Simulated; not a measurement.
```
CELL_PARAMETERS angstrom
      2.56304     0.00000     0.00000
      0.00000     3.62470     0.00000
      0.00000     0.00000    25.59877
ATOMIC_POSITIONS crystal
  C  0.00000 0.98359 0.99994
  C  0.50000 0.22875 0.99969
  C  0.50000 0.47578 0.04880
  C  0.00000 0.72420 0.04880
  C  0.00000 0.98359 0.09766
  C  0.50000 0.22875 0.09791
  B  0.50000 0.49565 0.14819
  N  0.00000 0.75240 0.14783
  B  0.00000 0.00535 0.19825
  N  0.50000 0.25457 0.19884
  B  0.50000 0.50396 0.24854
  N  0.00000 0.75387 0.24825
  B  0.00000 0.00439 0.29845
  N  0.50000 0.25431 0.29859
  B  0.50000 0.50418 0.34859
  N  0.00000 0.75421 0.34853
  B  0.00000 0.00428 0.39861
  N  0.50000 0.25427 0.39864
  B  0.50000 0.50424 0.44869
  N  0.00000 0.75425 0.44868
  B  0.00000 0.00426 0.49874
  N  0.50000 0.25426 0.49874
  B  0.50000 0.50425 0.54880
  N  0.00000 0.75425 0.54880
  B  0.00000 0.00426 0.59886
  N  0.50000 0.25426 0.59886
  B  0.50000 0.50424 0.64891
  N  0.00000 0.75425 0.64893
  B  0.00000 0.00428 0.69899
  N  0.50000 0.25427 0.69896
  B  0.50000 0.50418 0.74901
  N  0.00000 0.75421 0.74908
  B  0.00000 0.00439 0.79915
  N  0.50000 0.25431 0.79901
  B  0.50000 0.50396 0.84906
  N  0.00000 0.75387 0.84935
  B  0.00000 0.00535 0.89935
  N  0.50000 0.25457 0.89876
  B  0.50000 0.49565 0.94941
  N  0.00000 0.75240 0.94977
```

Computed with PBE (plane waves to 420 eV, PAW). Scalar-relativistic, without spin–orbit coupling; PBE gaps are too small against experiment. Its k-point mesh 9×7×1, Fermi–Dirac width 0.01 eV.

### Question
This cell holds two materials in layers. Name them, and give its gap.

### Answer
A (110) superlattice of 3 layers of C and 17 of BN (both in the zinc blende type), in-plane lattice that of BN; the cell holds C6B17N17.
| Item | Result |
|---|---|
| strain of bulk C held on this lattice, in plane and along the normal | +1.49 %, then -0.18 % |
| PBE gap of the superlattice over the mesh and listed points off it | 3.58 eV |
